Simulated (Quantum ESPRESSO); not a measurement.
Input and output of a self-consistent single point for a (001) slab of PbTe (cut from a parent of space group no. 225; 4 atoms in the cell) (Quantum ESPRESSO).

Method of the run: PBE, GBRV 1.5 ultrasoft (PBE) pseudopotentials (plane waves; Quantum ESPRESSO).

```
PbTe
1.0
    4.55421     0.00000     0.00000
    0.00000     4.55421     0.00000
    0.00000     0.00000    17.22031
Pb Te
2 2
Cartesian
  0.00000   0.00000  10.22030
 -2.27710   2.27710   7.00000
 -2.27710   2.27710  10.22030
  0.00000   0.00000   7.00000
```

Reference input (self-consistent single point, DFT, PBE, plane waves, GBRV 1.5 ultrasoft (PBE) pseudopotentials): ecutwfc = 40 Ry; ecutrho = 200 Ry; occupations = smearing; smearing = fermi-dirac; degauss = 0.0036749 Ry; mixing_mode = local-TF; potentials = {Pb: pb_pbe_v1.uspp.F.UPF, Te: te_pbe_v1.uspp.F.UPF}; K_POINTS = automatic 4 4 1 0 0 0; conv_thr = 1e-10 Ry; mixing_beta = 0.4. This run's input differs from it in these lines:

```diff
@@ -34,3 +34,3 @@
 K_POINTS {automatic}
-4 4 1  0 0 0
+19 19 1  0 0 0
```

The program printed (abridged):

```
     Self-consistent Calculation

     iteration #  1     ecut=    40.00 Ry     beta= 0.40

---- Real-time Memory Report at c_bands before calling an iterative solver
           407 MiB given to the printing process from OS
           284 MiB allocation reported by mallinfo(arena+hblkhd)
------------------

     Threshold (ethr) on eigenvalues was too large:
     Diagonalizing with lowered threshold

---- Real-time Memory Report at c_bands before calling an iterative solver
           631 MiB given to the printing process from OS
           309 MiB allocation reported by mallinfo(arena+hblkhd)
------------------

   [... lines left out ...]
           704 MiB given to the printing process from OS
           354 MiB allocation reported by mallinfo(arena+hblkhd)
------------------

     negative rho (up, down):  3.119E-02 0.000E+00

     total energy              =    -381.39631706 Ry
     estimated scf accuracy    <          1.3E-09 Ry

     iteration # 20     ecut=    40.00 Ry     beta= 0.40

---- Real-time Memory Report at c_bands before calling an iterative solver
           704 MiB given to the printing process from OS
           354 MiB allocation reported by mallinfo(arena+hblkhd)
------------------

     negative rho (up, down):  3.119E-02 0.000E+00
     End of self-consistent calculation

     the Fermi energy is     0.7085 ev

!    total energy              =    -381.39631706 Ry
     estimated scf accuracy    <          7.2E-11 Ry
     smearing contrib. (-TS)   =      -0.00000010 Ry
     internal energy E=F+TS    =    -381.39631696 Ry

     convergence has been achieved in  20 iterations

     negative rho (up, down):  3.119E-02 0.000E+00

     Forces acting on atoms (cartesian axes, Ry/au):

     atom    1 type  1   force =     0.00000000    0.00000000   -0.02285393
     atom    2 type  1   force =     0.00000000    0.00000000    0.02285393
     atom    3 type  2   force =     0.00000000    0.00000000   -0.00971955
     atom    4 type  2   force =     0.00000000    0.00000000    0.00971955

     Total force =     0.035122     Total SCF correction =     0.000044

     negative rho (up, down):  3.119E-02 0.000E+00
          total   stress  (Ry/bohr**3)                   (kbar)     P=        0.99
   0.00005131   0.00000000   0.00000000            7.55        0.00        0.00
   0.00000000   0.00005131   0.00000000            0.00        7.55        0.00
   0.00000000   0.00000000  -0.00008249            0.00        0.00      -12.13

   JOB DONE.
```

The run converged in 20 iterations. Against the reference run the free energy falls by 4.7 meV/atom, the largest force goes from 0.617 to 0.588 eV/Å and the gap on the mesh goes from 1.310 to 1.153 eV. The full log also holds: “c_bands:  1 eigenvalues not converged”.

The starting cell has typed, rounded lattice constants, without a prior relaxation at this level. The slab is cut from that crystal, and its faces are unrelaxed. Its lattice was rescaled by up to half a per cent. Spin-orbit coupling is off. Spin polarisation is off, though cut faces can carry moments; a gap of a slab can lie between surface states.

Cost on one core of a shared machine: roughly 8 min.
